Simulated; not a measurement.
Starting geometry of a relaxation of a model of amorphous Al₃₂O₂₄N₁₆, as a machine-learned potential (CHGNet) and a short ab initio anneal left it, thermal displacements included (the thermostat lags, so the frame can be far hotter than the set 300 K). It is a model cell: composition and starting density were chosen by hand, and all elements were melted together.

```yaml
crystal:
  lattice:
    - [9.20092, 0.00000, 0.00000]
    - [0.00000, 9.20092, 0.00000]
    - [0.00000, 0.00000, 9.20092]
  atoms:
    - { symbol: Al, position: [0.06990, 0.19750, 0.60840] }
    - { symbol: Al, position: [0.91547, 0.37467, 0.80511] }
    - { symbol: Al, position: [0.12028, 0.60762, 0.64048] }
    - { symbol: Al, position: [0.42695, 0.16275, 0.62359] }
    - { symbol: Al, position: [0.83888, 0.47027, 0.55707] }
    - { symbol: Al, position: [0.76864, 0.79458, 0.11532] }
    - { symbol: Al, position: [0.88749, 0.02814, 0.30984] }
    - { symbol: Al, position: [0.14133, 0.91613, 0.64706] }
    - { symbol: Al, position: [0.22371, 0.57014, 0.13952] }
    - { symbol: Al, position: [0.29152, 0.04944, 0.89536] }
    - { symbol: Al, position: [0.03240, 0.30087, 0.27141] }
    - { symbol: Al, position: [0.02667, 0.76057, 0.36857] }
    - { symbol: Al, position: [0.54353, 0.84252, 0.63380] }
    - { symbol: Al, position: [0.15472, 0.32645, 0.94396] }
    - { symbol: Al, position: [0.70611, 0.69604, 0.40049] }
    - { symbol: Al, position: [0.29647, 0.39344, 0.42536] }
    - { symbol: Al, position: [0.61895, 0.99347, 0.90465] }
    - { symbol: Al, position: [0.10662, 0.76798, 0.95320] }
    - { symbol: Al, position: [0.55221, 0.49815, 0.18529] }
    - { symbol: Al, position: [0.95324, 0.04714, 0.95237] }
    - { symbol: Al, position: [0.49850, 0.33309, 0.92068] }
    - { symbol: Al, position: [0.57799, 0.94795, 0.30446] }
    - { symbol: Al, position: [0.62505, 0.29853, 0.39834] }
    - { symbol: Al, position: [0.80574, 0.00206, 0.60476] }
    - { symbol: Al, position: [0.85068, 0.73992, 0.77302] }
    - { symbol: Al, position: [0.34138, 0.70643, 0.37773] }
    - { symbol: Al, position: [0.41935, 0.19625, 0.19633] }
    - { symbol: Al, position: [0.74572, 0.26138, 0.11035] }
    - { symbol: Al, position: [0.49171, 0.49656, 0.62315] }
    - { symbol: Al, position: [0.20183, 0.95275, 0.20380] }
    - { symbol: Al, position: [0.47288, 0.71334, 0.91587] }
    - { symbol: Al, position: [0.86764, 0.52237, 0.13055] }
    - { symbol: O, position: [0.99936, 0.03593, 0.54487] }
    - { symbol: O, position: [0.18063, 0.80436, 0.49813] }
    - { symbol: O, position: [0.06261, 0.09440, 0.28451] }
    - { symbol: O, position: [0.97610, 0.60347, 0.49199] }
    - { symbol: O, position: [0.45834, 0.33319, 0.73094] }
    - { symbol: O, position: [0.86442, 0.09187, 0.11779] }
    - { symbol: O, position: [0.85434, 0.36295, 0.28908] }
    - { symbol: O, position: [0.10610, 0.43281, 0.77434] }
    - { symbol: O, position: [0.75471, 0.80213, 0.60177] }
    - { symbol: O, position: [0.50989, 0.51550, 0.99169] }
    - { symbol: O, position: [0.58065, 0.04103, 0.67714] }
    - { symbol: O, position: [0.94624, 0.68571, 0.02010] }
    - { symbol: O, position: [0.70034, 0.73672, 0.92108] }
    - { symbol: O, position: [0.37457, 0.01954, 0.23398] }
    - { symbol: O, position: [0.28347, 0.54658, 0.55733] }
    - { symbol: O, position: [0.63553, 0.92215, 0.12063] }
    - { symbol: O, position: [0.01107, 0.22767, 0.87983] }
    - { symbol: O, position: [0.27512, 0.65980, 0.97173] }
    - { symbol: O, position: [0.61838, 0.17632, 0.95789] }
    - { symbol: O, position: [0.50152, 0.67070, 0.71695] }
    - { symbol: O, position: [0.81879, 0.39320, 0.98605] }
    - { symbol: O, position: [0.84463, 0.54438, 0.73552] }
    - { symbol: O, position: [0.12304, 0.31446, 0.45826] }
    - { symbol: O, position: [0.91136, 0.29591, 0.63316] }
    - { symbol: N, position: [0.70955, 0.07773, 0.41180] }
    - { symbol: N, position: [0.43218, 0.25093, 0.45143] }
    - { symbol: N, position: [0.58237, 0.29470, 0.20381] }
    - { symbol: N, position: [0.12585, 0.96713, 0.99013] }
    - { symbol: N, position: [0.05984, 0.77853, 0.75806] }
    - { symbol: N, position: [0.44129, 0.90360, 0.85997] }
    - { symbol: N, position: [0.52514, 0.79834, 0.43072] }
    - { symbol: N, position: [0.65689, 0.49413, 0.49952] }
    - { symbol: N, position: [0.81618, 0.98395, 0.83728] }
    - { symbol: N, position: [0.71438, 0.62889, 0.20199] }
    - { symbol: N, position: [0.85173, 0.83065, 0.30192] }
    - { symbol: N, position: [0.17783, 0.74883, 0.24859] }
    - { symbol: N, position: [0.36741, 0.52827, 0.28832] }
    - { symbol: N, position: [0.33332, 0.25338, 0.01504] }
    - { symbol: N, position: [0.23670, 0.08969, 0.69099] }
    - { symbol: N, position: [0.09716, 0.42226, 0.11991] }
```

Calculation: PBE, scalar-relativistic without spin-orbit coupling (plane waves to 420 eV, PAW). Sampling: the zone centre alone; Fermi-Dirac width 0.02 eV; no spin polarisation. The cell may change its volume, not its shape.

Bonds are counted up to Al-Al 2.66 Å, Al-O 2.42 Å, Al-N 2.32 Å, O-O 1.58 Å, O-N 1.64 Å, N-N 1.70 Å. Two cations that share two anions don't count as bonded, nor two that share one unless they lie closer than Al-Al 2.59 Å.

Problem. What does the relaxation do?

Solution. The energy falls by 125 meV/atom in 8 steps, and the largest force component goes from 3.57 to 0.007 eV/Å. The run converged. The volume changes by -1.3 %, to 768.5 Å³ (the energy change holds a step of up to some meV/atom where a fresh plane-wave basis is taken at the new cell). Stress components of up to 2.2 GPa stay. Mean coordination at one set of cut-offs (metal atoms count anions alone where O, N, F or Cl are present): Al 4.34 to 4.41, O 3.25 to 3.21, N 3.81 to 4.00.

Problem. Which 12 atoms move most, and how (Å, apart from the cell's own change and a common shift)?

Solution. 
```
atom     dx     dy     dz
----  -----  -----  -----
Al28  -0.10  -0.18  -0.39
O43   -0.14   0.00  -0.37
O40    0.10   0.27   0.22
Al17   0.12  -0.23   0.22
O33   -0.21   0.00   0.26
Al24  -0.31   0.12   0.03
Al23   0.28  -0.04  -0.17
O51    0.02  -0.01  -0.29
Al32   0.17  -0.18   0.13
N70   -0.07  -0.23  -0.14
Al2    0.03   0.24   0.13
O36    0.22  -0.15   0.04
```
